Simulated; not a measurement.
**Several settings converged on AlFe₃ (I4mm, 4 atoms in the cell)**

```yaml
crystal:
  lattice:
    - [0.00000, 2.87270, 2.87270]
    - [2.87270, 0.00000, 2.87270]
    - [2.87270, 2.87270, 0.00000]
  atoms:
    - { symbol: Al, position: [0.00870, 0.00870, 0.99130] }
    - { symbol: Fe, position: [0.50000, 0.50000, 0.50000], spin: 4.0 }
    - { symbol: Fe, position: [0.25000, 0.25000, 0.25000], spin: 4.0 }
    - { symbol: Fe, position: [0.75000, 0.75000, 0.75000], spin: 4.0 }
```
(The spins are starting values, not results.)

Base method: PBEsol, default PAW files made with PBE (plane waves).

Base settings: basis.ecutwfc = 420 eV; kpoints.mp_grid.grid = 8 8 8; hamiltonian.xc = pbesol; hamiltonian.pseudopotentials = {kind: paw} (the program's default PAW files); magnetization.spin_polarized = true; scf.occupations.method = fermi_dirac; scf.occupations.width = 0.1 eV.

The count of work is k-points × plane waves × bands × iterations; it is no time. Core times come from one kind of shared machine, to one figure; runs under 30 s give none.

**The k-point mesh at a smearing width of 0.02 eV**

In this ladder: scf.occupations.width = 0.02 eV.

Only quantities that move along the ladder and can be compared are tabulated.

| kpoints.mp_grid.grid | free energy less the last step's (meV/atom) | pressure (GPa) | largest difference of a force vector from the last step's (eV/Å) | net moment (μB/atom) | count of work / last | core time / last (rough) |
|---|---|---|---|---|---|---|
| 4 4 4 | -11.95 | -6.52 | 0.011 | 1.563 | 0.014 | – |
| 6 6 6 | -2.15 | -7.19 | 0.004 | 1.518 | 0.032 | – |
| 9 9 9 | -0.49 | -7.53 | 0.002 | 1.498 | 0.080 | – |
| 13 13 13 | 0.18 | -7.74 | 0.001 | 1.483 | 0.21 | 0.2 |
| 19 19 19 | 0.02 | -7.67 | 0.000 | 1.488 | 0.59 | 0.7 |
| 23 23 23 | 0.00 | -7.72 | 0.000 | 1.485 | 1.0 | 1 |

Coarsest kpoints.mp_grid.grid that holds the pressure within 1 GPa of the last step, with all finer ones: 6 6 6, at 0.032 of the last step's count of work; the step before is off by 1.2 GPa.

Coarsest kpoints.mp_grid.grid that holds the forces within 0.005 eV/Å of the last step, with all finer ones: 6 6 6, at 0.032 of the last step's count of work; the step before is off by 0.011 eV/Å.

Coarsest kpoints.mp_grid.grid that holds the net moment within 0.02 μB/atom of the last step, with all finer ones: 9 9 9, at 0.080 of the last step's count of work; the step before is off by 0.033 μB/atom.

**The width of Fermi-Dirac smearing**

In this ladder: kpoints.mp_grid.grid = 13 13 13.

Narrow widths need finer meshes than wide ones. Even at 0.02 eV, this mesh is within 0.2 meV/atom of the finest one in the ladder above.

Pressure and forces are not tabulated for this ladder.

The net moment shrinks as the width grows and is gone at 1 eV, so the energy steps between rows include this loss of magnetism.

| scf.occupations.width | free energy less the last step's (meV/atom) | energy extrapolated to zero width less the last step's (meV/atom) | net moment (μB/atom) | core time / last (rough) |
|---|---|---|---|---|
| 1 eV | -2007.34 | -175.29 | 0.000 | 2 |
| 0.5 eV | -459.12 | 75.25 | 0.738 | 2 |
| 0.3 eV | -135.23 | 12.12 | 1.319 | 2 |
| 0.1 eV | 0.00 | 0.00 | 1.488 | 1 |

Widest scf.occupations.width that holds the energy extrapolated to zero width within 2 meV/atom: not settled: the last two steps still differ by 12 meV/atom, over half the tolerance, so the ladder does not show it.

Widest scf.occupations.width that holds the net moment within 0.05 μB/atom: not settled: the last two steps still differ by 0.17 μB/atom, over half the tolerance, so the ladder does not show it.

Widest scf.occupations.width that holds the free energy within 5 meV/atom: not settled: the last two steps still differ by 140 meV/atom, over half the tolerance, so the ladder does not show it.

On the base run: the starting cell comes from a database of computed structures (which also holds hypothetical and non-ambient phases and stackings), without a prior relaxation at this level. Its lattice was rescaled by up to half a per cent. One atom was moved a little off its site on purpose. The magnetic order is the one reached from the typed start; others were not searched systematically. In the base run, with a pressure of about -7 GPa the cell is away from its equilibrium volume at this level. The program's pressure includes its estimate of the finite-basis (Pulay) stress.

Left out of this page: 1 run of the series outside the window shown, repeating another row's setting, or not comparable.

Keys are those of the program.
